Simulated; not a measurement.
A bare Ag wire, cut from fcc Ag along [100], 9 atoms a period, relaxed period 2.827 Å, atoms relaxed at each strain. This period is far below the lattice constant of fcc Ag: in relaxing, the wire collapsed along its axis and spread sideways, and its packing is now body-centred tetragonal, no longer fcc.

| strain | energy (meV a period) | axial force (nN) |
|---|---|---|
| -0.015 | +15.5 | -1.29 |
| +0.015 | +8.2 | +0.49 |

The numbers are results of PBE (plane waves to 420 eV, PAW), not measurements. Mesh 1×1×16. No spin polarisation. One-dimensional cell, 15.5 Å wide. An idealised model. It keeps the symmetry of its start and a single repeat unit, so it need not be a minimum against all distortions. Values not marked SOC lack spin–orbit coupling. Buckling under compression is shut out by symmetry and the short period. Energies are free energies at a Fermi–Dirac width of 0.05 eV, from the unstrained cell.

Largest distance between nuclei across the axis 6.9 Å.

**Question.** Work out the axial stiffness dF/dε in two ways, and what it means for a modulus.

**Answer.** From the forces: (+0.49 − (-1.29))/0.030 = 59.3 nN. From the energies: (E₊ + E₋)/(ε² c) = 0.0237 eV/(0.015² × 2.827 Å) = 37.26 eV/Å = 59.7 nN. The two agree to within 1 %, which shows that forces and energies are consistent, not that the 16-point mesh is converged. The force is far from linear: at equal strain it is much larger in compression (-1.29 nN) than in tension (+0.49 nN). So this stiffness is a mean over ±1.5 %, not a well-defined slope at zero strain, and the mesh may account for part of the asymmetry. A modulus needs an area, which is a convention at this size: a disc as wide as the nuclei (6.9 Å) gives 159 GPa, one 2.5 Å wider 85 GPa. Either value belongs to the collapsed wire, not to fcc Ag along [100].
